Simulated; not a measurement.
Zincblende BN, strained to R3m (not the layered rhombohedral phase), r2SCAN, rigid bands: Condition of this run: biaxial stress in (111) of -36 GPa (compression positive) (the target of the relaxation). band gap 4.77 eV, N_c = 2.19e19 cm⁻³ and N_v = 2.24e19 cm⁻³ at 300 K, conductivity masses of 0.389 mₑ (electrons) and 0.693 mₑ (holes). Take k_BT = 0.02585 eV.

Task: Find the intrinsic carrier density and the intrinsic Fermi level.

Result: n_i = √(N_c N_v) exp(−E_g/2k_BT) = 2.21e19 × exp(−92.26) = 1.9e-21 cm⁻³. The level lies (k_BT/2) ln(N_v/N_c) = 0 meV from mid-gap (positive towards the conduction band). Each 0.1 eV added to the gap lowers n_i by a factor of 6.9.

Task: A film of it is 5 nm thick. Estimate the confinement energies in an infinite well.

Result: ħ²π²/(2m t²) = 0.376 eV·nm²/(m/mₑ × t²) gives 38.7 meV for electrons and 21.7 meV for holes, so the gap would widen to about 4.83 eV. Finite barriers and nonparabolic bands lower this, and with several valleys or bands the heaviest mass along the normal sets the lowest level, not this average.

Task: What thermal injection velocity √(2k_BT/πm) limits a ballistic channel?

Result: 8.63e6 cm/s for electrons and 6.46e6 cm/s for holes, a ratio of √(m_h/m_e) = 1.33, for dilute carriers.

Rigid, parabolic bands with the computed gap; masses take one relaxation time for all states and are averaged over directions. Under this tension holes are much lighter along [111] than within the (111) plane, so their confinement energy and injection velocity depend strongly on direction. Spin-orbit coupling is left out. Geometry: cell and atoms relaxed with PBEsol.
